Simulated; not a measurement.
# Effect of 5 layers on TaN

Start from TaN in the rock salt structure (space group Fm-3m, No. 225; a = 4.417 Å). Axes: x, y, z lie along the cube axes.

Modification: a free-standing slab of 5 layers (10 atoms, 2 a layer) is cut normal to the z axis, with 15 Å of vacuum and the in-plane cell held at bulk.

Calculations: PBE (PAW, scalar-relativistic without spin-orbit coupling). Settings: 15×15×1 k-points, 0.05 eV Fermi–Dirac smearing, for the changed cell.

```tsv
quantity	base	changed	shift
layer's space group (with vacuum)	–	P4/mmm (No. 123)	–
shortest interatomic distance	2.209 Å	2.073 Å	-0.1352 Å
band gap	zero	zero	–
excess energy per area of both faces (slab less bulk energy over the cell's area: twice a surface energy) (uncertain by up to 0.2 J/m²)	–	2.2 J/m²	–
thickness between the outermost nuclei	–	9.19 Å	–
change of the spacing d23 from its bulk value of 2.209 Å	–	+0.2 %	–
```

Final structure:

```
CELL_PARAMETERS angstrom
      3.12332     0.00000     0.00000
      0.00000     3.12332     0.00000
      0.00000     0.00000    23.83408
ATOMIC_POSITIONS crystal
  N  0.25000 0.75000 0.30714
  Ta 0.75000 0.25000 0.32182
  N  0.75000 0.25000 0.40881
  Ta 0.25000 0.75000 0.40546
  N  0.25000 0.75000 0.50000
  Ta 0.75000 0.25000 0.50000
  N  0.75000 0.25000 0.59119
  Ta 0.25000 0.75000 0.59454
  N  0.25000 0.75000 0.69286
  Ta 0.75000 0.25000 0.67818
```

Cost of the whole job for the changed cell (relaxation, final SCF and bands): around 5 core-minutes (rough).

Slab and bulk use different k-meshes, which limits the precision of the excess energy. Stability against distortions was not tested. All final runs are without spin polarisation. This is not the structure that TaN has at room temperature and ambient pressure.
